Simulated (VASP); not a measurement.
AgCl: transverse stress against strain

AgCl (rock salt, Fm-3m, 20.115 Å³/atom and stress up to 0.18 GPa in the relaxed cell, cube axes along x, y and z) under a strain ε along a cube axis (axis z), the other axes held. PBEsol in VASP (plane waves, PAW), 480 eV, 10×10×10 Γ-centred mesh, Gaussian smearing 0.05 eV; ions are relaxed, or left where forces stay under 0.02 eV/Å, within the symmetry of each cell. Against the start cell, which lies near the measured one, the relaxed cell differs by -5.9 % in volume; the values below rest on it. Stress is positive for a compressed cell.

Here s stands for strain and y for stress xx.

```
strain (%)  stress xx (GPa)
----------  ---------------
-3.00                     ?
-1.50                  0.93
-1.00                  0.67
-0.50                  0.42
0.00                   0.18
0.50                  -0.05
1.00                  -0.28
1.50                  -0.49
```

Task: Fit y against s with a straight line, and predict the withheld value at s = -3.00.

Result: Means: s 0, y 0.197. About the means, the sum of products is -3.3150 and the sum of squares of s is 7.0000; the slope is their ratio. Least squares gives y = 0.197 - 0.4736·s. Residuals (row less fit): 0.023, -0.001, -0.014, -0.017, -0.010, -0.003, 0.023; standard error 0.018 (degrees of freedom: 5). The slope gives the elastic constant C12 = 47.4 ± 0.7 GPa (± standard error of the fit, which holds the terms cut off). At the withheld row, y = 0.197 - 0.4736 × (-3.0) = 1.618 GPa. The calculation gives 1.74 GPa, 0.122 GPa above the prediction (5.5 % of the range of y in the table). The row lies outside the fitted rows, so this is an extrapolation. From the scatter of the fitted rows alone, a prediction at this place has a standard error of 0.028 GPa, so the miss is 4.4 times that.

A polynomial of degree 2 through the 12 other runs of the series gives 1.74 there, so most of the miss is curvature that the fit leaves out. Rows are the converged runs of the series near zero and its far end, less any whose ions stayed unrelaxed beside relaxed ones; series whose fitted rows scatter by over a few per cent of the range, as at a crossing or softening among them, aren't shown in this form. Most that stay on the fit to the last digits aren't either.
